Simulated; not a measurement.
Functionals compared on OH on the 1x1 (100) surface of rock-salt TiN (cut with top plane N + Ti), one in a 2x2 cell, started at the site 'top Ti', in the program (plane waves, PAW). The structure was relaxed with PBE; the other rows are single points on it, each with its references at the same level. Cutoff 420 eV (500 eV for r2SCAN).

Model: 34-atom slab, 6.5 Å thick at the start under the adsorbate (thin: gaps and levels are the slab's own), 5x5x1 mesh, Fermi-Dirac 0.1 eV, dipole correction, 16 atoms held, the rest relaxed; start symmetry kept, larger cells not searched; spin-polarised, no spin-orbit, no U, no dispersion correction. The starting moment vanished. At the end it is bonded to Ti. In PBE it is, or lies within 0.03 eV of, the lowest of the starts that converged. These notes are the PBE run's. r2SCAN: The program's check for a lower electronic state was not made. Adsorption energies are against H2O(g) − ½ H2(g). A negative adsorption energy means that the adsorbate is more stable on the surface than in its reference.

| functional | adsorption energy (eV) | work function of the top face (eV) | change of the work function (eV) | magnetic moment of the cell (μB) | rough cost of the single point |
|---|---|---|---|---|---|
| PBE | -0.78 | 3.41 | 0.59 | 0.00 | – |
| RPBE | -0.72 | 3.27 | 0.64 | 0.00 | very roughly 10 core-minutes |
| r2SCAN | -1.08 | 3.37 | 0.65 | 0.00 | very roughly 24 core-minutes |

The program is a first-principles code.
